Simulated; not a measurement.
Start of a relaxation of (GaP)6/(GaAs)6 wurtzite (0001) superlattice on GaAs +2.0% (GaP and GaAs held in this type, which need not be the stable form):

```xyz
24
Lattice="4.1306 0.0000 0.0000 -2.0653 3.5772 0.0000 0.0000 0.0000 38.0554" Properties=species:S:1:pos:R:3 pbc="T T T"
Ga     0.0000     2.3848     0.0000
P      0.0000     2.3848     2.2953
Ga     2.0653     1.1924     3.0522
P      2.0653     1.1924     5.3475
Ga     0.0000     2.3848     6.1044
P      0.0000     2.3848     8.3997
Ga     2.0653     1.1924     9.1566
P      2.0653     1.1924    11.4519
Ga     0.0000     2.3848    12.2089
P      0.0000     2.3848    14.5041
Ga     2.0653     1.1924    15.2611
P      2.0653     1.1924    17.5563
Ga     0.0000     2.3848    18.3133
As     0.0000     2.3848    20.7876
Ga     2.0653     1.1924    21.6036
As     2.0653     1.1924    24.0780
Ga     0.0000     2.3848    24.8940
As     0.0000     2.3848    27.3683
Ga     2.0653     1.1924    28.1843
As     2.0653     1.1924    30.6587
Ga     0.0000     2.3848    31.4747
As     0.0000     2.3848    33.9490
Ga     2.0653     1.1924    34.7651
As     2.0653     1.1924    37.2394
```

All values below come from PBE (plane waves to 420 eV, PAW). Scalar-relativistic, without spin–orbit coupling. Its k-point mesh 9×9×1, Fermi–Dirac width 0.01 eV.

Held fixed: cell quantities a, b, angles; free forces relaxed under 0.02 eV/Å.

Problem. What does it relax into, and how much energy is released?

Solution. The energy falls by 0.277 eV, and the end has space group P3m1, which the start had and the run cannot lower.

```xyz
24
Lattice="4.1306 0.0000 0.0000 -2.0653 3.5772 0.0000 0.0000 0.0000 38.7125" Properties=species:S:1:pos:R:3 pbc="T T T"
Ga     0.0000     2.3848    -0.1057
P      0.0000     2.3848     2.2962
Ga     2.0653     1.1924     3.0311
P      2.0653     1.1924     5.4349
Ga     0.0000     2.3848     6.1679
P      0.0000     2.3848     8.5725
Ga     2.0653     1.1924     9.3043
P      2.0653     1.1924    11.7097
Ga     0.0000     2.3848    12.4402
P      0.0000     2.3848    14.8467
Ga     2.0653     1.1924    15.5765
P      2.0653     1.1924    17.9849
Ga     0.0000     2.3848    18.7077
As     0.0000     2.3848    21.2109
Ga     2.0653     1.1924    22.0229
As     2.0653     1.1924    24.5247
Ga     0.0000     2.3848    25.3391
As     0.0000     2.3848    27.8402
Ga     2.0653     1.1924    28.6554
As     2.0653     1.1924    31.1556
Ga     0.0000     2.3848    31.9714
As     0.0000     2.3848    34.4702
Ga     2.0653     1.1924    35.2871
As     2.0653     1.1924    37.7836
```
